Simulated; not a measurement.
The starting structures come from a database of crystals and need not be the phases stable at ambient conditions.

 Where the default PAW files enter, the runs use the earlier of the program's two default sets.

By LDA and PBEsol, the system below comes out a metal.

Here is the system:

```
InSb
1.0
    3.22250     0.00000     0.00000
    0.00000     5.92042     0.00000
    0.00000     0.00000     5.93800
In Sb
2 2
Direct
  0.99120   0.00000   0.00000
  0.00880   0.50000   0.50000
  0.72300   0.00000   0.50000
  0.27700   0.50000   0.00000
```

Space group of this cell: Pmmn. The cell is taken as given; by PBEsol its mean pressure is -2.8 GPa.

The current runs along the normal of the first two printed vectors. All runs by the program, plane waves and PAW, without spin-orbit coupling; the base is PBEsol.

```json
[
 {"run": "base", "mean pressure (GPa)": "-2.8", "G/A, both spins (10¹⁵ S/m²)": "0.61"},
 {"run": "all lengths scaled by 0.98", "mean pressure (GPa)": "0.2", "G/A, both spins (10¹⁵ S/m²)": "0.65"},
 {"run": "all lengths scaled by 1.02", "mean pressure (GPa)": "-4.9", "G/A, both spins (10¹⁵ S/m²)": "___"},
 {"run": "lda in place of pbesol", "mean pressure (GPa)": "-4.2", "G/A, both spins (10¹⁵ S/m²)": "0.60"},
 {"run": "lengths across the current scaled by 0.98, ions clamped", "mean pressure (GPa)": "-0.9", "G/A, both spins (10¹⁵ S/m²)": "0.64"},
 {"run": "lengths across the current scaled by 1.02, ions clamped", "mean pressure (GPa)": "-4.3", "G/A, both spins (10¹⁵ S/m²)": "0.59"},
 {"run": "lengths along the current scaled by 0.97, ions clamped", "mean pressure (GPa)": "-1.3", "G/A, both spins (10¹⁵ S/m²)": "___"},
 {"run": "lengths along the current scaled by 1.03, ions clamped", "mean pressure (GPa)": "-3.9", "G/A, both spins (10¹⁵ S/m²)": "0.60"}
]
```

Problem. Fill in the missing entries.

Solution. 
- all lengths scaled by 1.02, G/A, both spins (10¹⁵ S/m²): 0.58
- lengths along the current scaled by 0.97, ions clamped, G/A, both spins (10¹⁵ S/m²): 0.62
